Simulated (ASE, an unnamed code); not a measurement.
One thermal frame of FeAl (CsCl type), cell Al27Fe27, begun in the crystal structure [in the CHGNet run: it stayed crystalline; mean temperature 1183 K (target 1180 K); density 5.40 g/cm³, volume +3 % from the start crystal's], 1180 K, computed in the unnamed code (plane waves, PAW) at several levels on the same positions and k-sampling (one point, (1/4, 1/4, 1/4)); no spin polarisation or spin-orbit coupling.

The frame comes from MD with CHGNet (ASE). The base level is PBE (cutoff 420 eV), whose static pressure on this k-sampling is -5.0 GPa. On the run's last frame a denser k-mesh moved the forces by 0.043 eV/Å rms, the static pressure by -0.16 GPa and the free energy by -6 meV/atom, which is about how far such values are converged. That check is the base level's. Differences between levels on one k-sampling err less than the absolute values. Cutoffs of the other levels: 500 eV for r2SCAN, the files' default (420 eV for most) otherwise. Volume per atom 12.74 Å³.

```
level   static pressure less the base's (GPa)  rms force change from the base (eV/Å)                                    cost
------  -------------------------------------  -------------------------------------  --------------------------------------
PBE                                         0                                      0                                  (base)
r2SCAN                                      …                                      …   about 3 core-minutes (a rough figure)
PBEsol                                      …                                   0.04          around 23 core-seconds (rough)
LDA                                         …                                      …  about 22 core-seconds (a rough figure)
```

Problem. Fill in the missing entries.

Solution. 
- r2SCAN, static pressure less the base's (GPa): -4.8
- r2SCAN, rms force change from the base (eV/Å): 0.06
- PBEsol, static pressure less the base's (GPa): -4.9
- LDA, static pressure less the base's (GPa): -9.7
- LDA, rms force change from the base (eV/Å): 0.11

The unnamed code is a program for electronic structure.
